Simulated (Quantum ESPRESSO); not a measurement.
Quantum ESPRESSO run on La (P1, 4 atoms in the cell): self-consistent single point.

Computed with PBE, GBRV 1.5 ultrasoft (PBE) pseudopotentials (plane waves; Quantum ESPRESSO 7.5).

```xyz
4
Lattice="3.7963 0.0000 0.0000 -1.8982 3.2877 0.0000 0.0000 0.0000 12.0413" Properties=species:S:1:pos:R:3 pbc="T T T"
La     0.0097     0.0147     0.0055
La    -0.0171     0.0091     6.0282
La     0.0067     2.1936     2.9933
La     1.8989     1.0703     9.0348
```

Reference input (self-consistent single point, DFT, PBE, plane waves, GBRV 1.5 ultrasoft (PBE) pseudopotentials): ecutwfc = 40 Ry; ecutrho = 200 Ry; occupations = smearing; smearing = methfessel-paxton; degauss = 0.0036749 Ry; potentials = {La: la_pbe_v1.uspp.F.UPF}; K_POINTS = automatic 7 7 2 0 0 0; conv_thr = 1e-10 Ry. This run's input differs from it in these lines:

```diff
@@ -16,3 +16,3 @@
  smearing = 'methfessel-paxton',
- degauss = 0.0036749,
+ degauss = 0.0073499,
 /
@@ -33,3 +33,3 @@
 K_POINTS {automatic}
-7 7 2  0 0 0
+6 6 2  0 0 0
```

Output (repeated stretches shortened):

```
     Self-consistent Calculation

     iteration #  1     ecut=    40.00 Ry     beta= 0.70

     Threshold (ethr) on eigenvalues was too large:
     Diagonalizing with lowered threshold

     negative rho (up, down):  2.321E-01 0.000E+00

     total energy              =    -410.27051333 Ry
     estimated scf accuracy    <       0.02623061 Ry

     iteration #  2     ecut=    40.00 Ry     beta= 0.70
     c_bands:  2 eigenvalues not converged
     c_bands:  1 eigenvalues not converged

     negative rho (up, down):  2.300E-01 0.000E+00

     total energy              =    -410.21817997 Ry
     estimated scf accuracy    <       0.91517977 Ry

     iteration #  3     ecut=    40.00 Ry     beta= 0.70

     negative rho (up, down):  2.143E-01 0.000E+00

     total energy              =    -410.26793307 Ry
     estimated scf accuracy    <       0.21056040 Ry

   [... 15 blocks of this kind left out ...]

     iteration # 19     ecut=    40.00 Ry     beta= 0.70
     c_bands:  1 eigenvalues not converged

     negative rho (up, down):  2.090E-01 0.000E+00

     total energy              =    -410.27730310 Ry
     estimated scf accuracy    <          1.7E-10 Ry

     iteration # 20     ecut=    40.00 Ry     beta= 0.70

     negative rho (up, down):  2.090E-01 0.000E+00
     End of self-consistent calculation

     the Fermi energy is    11.1546 ev

!    total energy              =    -410.27730310 Ry
     estimated scf accuracy    <          1.3E-12 Ry
     smearing contrib. (-TS)   =       0.00032022 Ry
     internal energy E=F+TS    =    -410.27762332 Ry

     convergence has been achieved in  20 iterations

     negative rho (up, down):  2.090E-01 0.000E+00

     Forces acting on atoms (cartesian axes, Ry/au):

     atom    1 type  1   force =    -0.00036819    0.00001671   -0.00019804
     atom    2 type  1   force =     0.00033822    0.00013313   -0.00035415
     atom    3 type  1   force =    -0.00006854   -0.00049622    0.00134764
     atom    4 type  1   force =     0.00009852    0.00034637   -0.00079545

     Total force =     0.001806     Total SCF correction =     0.000002

     negative rho (up, down):  2.090E-01 0.000E+00
          total   stress  (Ry/bohr**3)                   (kbar)     P=        0.08
  -0.00001272   0.00000040  -0.00000016           -1.87        0.06       -0.02
   0.00000040  -0.00001709   0.00000019            0.06       -2.51        0.03
  -0.00000016   0.00000019   0.00003144           -0.02        0.03        4.63

   JOB DONE.
```

The run converged in 20 iterations. Against the reference run the free energy stays essentially unchanged (within 1 meV/atom), the pressure goes from -0.19 to 0.01 GPa and the largest force goes from 0.058 to 0.037 eV/Å. The full log also holds: “c_bands:  2 eigenvalues not converged”.

The starting cell comes from a database of computed structures (which also holds hypothetical and non-ambient phases and stackings), without a prior relaxation at this level. Its atoms were displaced at random from the sites of space group no. 194.

Cost on one core of a shared machine: roughly 7 min.
